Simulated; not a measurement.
Base system: CdGa2Te4 (space group I-4, No. 82; a = 6.105 Å, c = 11.788 Å). Axes: x, y, z lie along a, b, c of the conventional cell.

Computed with an electronic-structure code, PBEsol, PAW, cutoff 420 eV, scalar-relativistic without spin-orbit coupling.

Now apply this change: an isotropic linear strain of +2.25 %; the atoms relax in the strained cell.

### Question
Predict the stress tensor and what it implies for the stiffness.

### Answer
Stress of the strained cell less that of the base (GPa, compression positive):
```
  -1.65    0.00    0.00
   0.00   -1.65    0.00
   0.00    0.00   -1.83
```

Then B = −ΔP/(ΔV/V₀) with ΔV/V₀ = 0.0690 gives secant stiffness values (nonlinear terms included at this strain): B (at held cell shape, above the free-shape value) ≈ 25 GPa.

As a check, the harmonic strain energy −½ V₀ Δσ:ε is 11 meV/atom; the computed energy rise is 12 meV/atom.

Stability against distortions was not tested.
